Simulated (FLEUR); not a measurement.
**Several settings converged on TiB₂ (P6mm, 3 atoms in the cell)**

```
TiB2
1.0
    1.50743    -2.61094     0.00000
    1.50743     2.61094     0.00000
    0.00000     0.00000     3.21385
Ti B
1 2
Direct
  0.00000   0.00000   0.01556
  0.33333   0.66667   0.50000
  0.66667   0.33333   0.50000
```

Base method: PBE, all-electron FLAPW (FLEUR), scalar-relativistic valence run with FLEUR.

Base settings: Kmax = 4.5 1/bohr; GmaxXC = 22.5 1/bohr; xcFunctional = pbe; jspins = 1; l_soc = F; mode = hist; fermiSmearingEnergy = 0.00367493 Htr; mesh (inpgen div1-3) = 6 6 5; inpgen gamma flag = true; Gmax = 22.5 1/bohr.

**Shifted k-point meshes**

In this ladder: kpt_gamma = false.

Only quantities that move along the ladder and can be compared are tabulated.

```csv
kpt_div,free energy less the last step's (meV/atom),largest difference of a force vector from the last step's (eV/Å)
2 2 2,-125.61,0.098
4 4 4,-5.67,0.027
10 10 8,-0.44,0.008
12 12 10,0.10,0.002
22 22 18,0.00,0.000
```

Coarsest kpt_div that holds the free energy within 1 meV/atom of the last step, with all finer ones: 10 10 8; the step before is off by 5.7 meV/atom.

Coarsest kpt_div that holds the forces within 0.01 eV/Å of the last step, with all finer ones: 10 10 8; the step before is off by 0.027 eV/Å.

**The k-point mesh at a smearing width of 0.3 eV**

In this ladder: fermiSmearingEnergy = 0.0110248 Htr. kpt_gamma = false at 11 11 9 and true at the other steps, so the differences of that step mix a change of mesh type with one of mesh density.

Only quantities that move along the ladder and can be compared are tabulated.

| kpt_div | free energy less the last step's (meV/atom) | largest difference of a force vector from the last step's (eV/Å) |
|---|---|---|
| 5 5 4 | 6.56 | 0.053 |
| 8 8 6 | 0.24 | 0.002 |
| 11 11 9 | 0.03 | 0.019 |
| 14 14 11 | 0.00 | 0.000 |

Coarsest kpt_div that holds the free energy within 5 meV/atom of the last step, with all finer ones: 8 8 6; the step before is off by 6.6 meV/atom.

Coarsest kpt_div that holds the forces within 0.01 eV/Å: not settled: the last two steps still differ by 0.019 eV/Å, over half the tolerance, so the ladder does not show it.

On the base run: the starting cell has typed, rounded lattice constants, without a prior relaxation at this level. Its lattice was rescaled by up to half a per cent. One atom was moved a little off its site on purpose. Spin polarisation is off. Values depend on the basis (sphere radii, cutoffs, local orbitals), which need not be converged.
